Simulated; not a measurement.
**SnTe: pressure series**

Base system: SnTe in the rock salt structure (space group Fm-3m, No. 225; a = 6.3712 Å).

Cell and atoms are relaxed at each pressure.

The values are results of r2SCAN, scalar-relativistic without spin-orbit coupling, earlier PAW set, not measurements.

Computed cases, in order: pressure −2 GPa; pressure −1 GPa; 0 GPa (base); pressure 0.9 GPa; pressure 2.1 GPa; pressure 9 GPa; pressure 15 GPa; pressure 22.5 GPa; pressure 30 GPa.

Task: Between which two neighbouring cases does the band gap open or close?

Result: Between pressure 0.9 GPa (0.07 eV) and pressure 2.1 GPa (zero). The whole series: pressure −2 GPa: 0.28 eV; pressure −1 GPa: 0.20 eV; 0 GPa (base): 0.13 eV; pressure 0.9 GPa: 0.07 eV; pressure 2.1 GPa: zero; pressure 9 GPa: zero; pressure 15 GPa: zero; pressure 22.5 GPa: zero; pressure 30 GPa: zero.

Spin-orbit coupling, missing from the scalar runs, can matter with Te. Load acts through the strain it causes; cell and atoms are relaxed under it. Stability against distortions was not tested. Competing high-pressure phases were not computed. The final runs are not spin-polarised. A zero or small gap of SnTe can be the functional's error rather than a property of the material.
